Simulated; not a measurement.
Here is the system:

```yaml
crystal:
  lattice:
    - [2.63346, 1.52043, 4.48705]
    - [-2.63346, 1.52043, 4.48705]
    - [0.00000, -3.04086, 4.48705]
  atoms:
    - { symbol: In, position: [0.50000, 0.50000, 0.50000] }
    - { symbol: In, position: [0.00000, 0.00000, 0.00000] }
    - { symbol: Co, position: [0.00000, 0.00000, 0.50000] }
    - { symbol: Co, position: [0.50000, 0.00000, 0.00000] }
    - { symbol: Co, position: [0.00000, 0.50000, 0.00000] }
    - { symbol: S, position: [0.72226, 0.72226, 0.72226] }
    - { symbol: S, position: [0.27774, 0.27774, 0.27774] }
```

No spin polarisation.

All numbers come from plane-wave PAW DFT at the PBEsol level (unnamed code 420 eV), no spin-orbit coupling. k-mesh 11×11×11 (Γ-centred); smearing 0.05 eV (Fermi–Dirac).

**Question.** Predict the band gap, space group and pressure.

**Answer.** 
- Band gap = zero
- Space group = R-3m (No. 166)
- Pressure (mean of the normal stresses, compression positive) = -1.8 GPa

The cells carry an imposed strain or load. Whether these cells are dynamically stable was not tested. All final runs are without spin polarisation. The cell was made from In2Co3S2 (space group R-3m, No. 166; non-magnetic) by this change: isotropic strain +0.57 %.
